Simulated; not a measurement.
By hand: reaction energy

Consider the reaction energy. Reaction: K(BN)8 (P-3m1) + K (bcc) → 2 K(BN)4 (P-6m2). The sign is products less reactants.

K(BN)4 (P-6m2), 9 atoms in the cell; this is a structure built by hand that this text hasn't matched to a measured one; metallic (partly filled levels) with PBE. Conventional cell: a = b = 5.0119 Å, c = 7.3674 Å, α = β = 90.00°, γ = 120.00°.

K(BN)8 (P-3m1), 17 atoms in the cell; this is a structure built by hand that this text hasn't matched to a measured one; metallic (partly filled levels) with PBE. Conventional cell: a = 5.012 Å, b = 5.012 Å, c = 10.649 Å, α = 90.00°, β = 90.00°, γ = 120.00°.

Setting: static, neutral cells (PAW) whose structures rest at the PBE+D3(BJ) level. The program runs with its default PAW set. Other levels take these structures. The lattices are those relaxed with PBE+D3(BJ), so at other levels the solids can be strained, which adds to the spread. Larger cells are relaxed on a coarser mesh till forces fall under 0.03 eV/Å, which some starts already meet. The r2SCAN runs carried a D4 dispersion term, which is taken off here, and RPBE was run without one, so neither column holds dispersion.

Total energies of the cells in eV, at zero smearing width. They compare only within one column; the weights balance every element.

```
cell            atoms  weight       r2SCAN         RPBE
--------------  -----  ------  -----------  -----------
K(BN)4 (P-6m2)      9      +2  -3718.63169  -3721.94373
K(BN)8 (P-3m1)     17      −1  -5895.10469  -5901.90392
K (bcc)             1      −1  -1542.47049  -1542.06650
```

r2SCAN: 2 × (-3718.63169) − (-5895.10469) − (-1542.47049) = 0.312 eV.

RPBE: 2 × (-3721.94373) − (-5901.90392) − (-1542.06650) = 0.083 eV.

What follows from the r2SCAN value: Per mole of the reaction as written, 0.312 eV × 96.485 = 30.1 kJ.
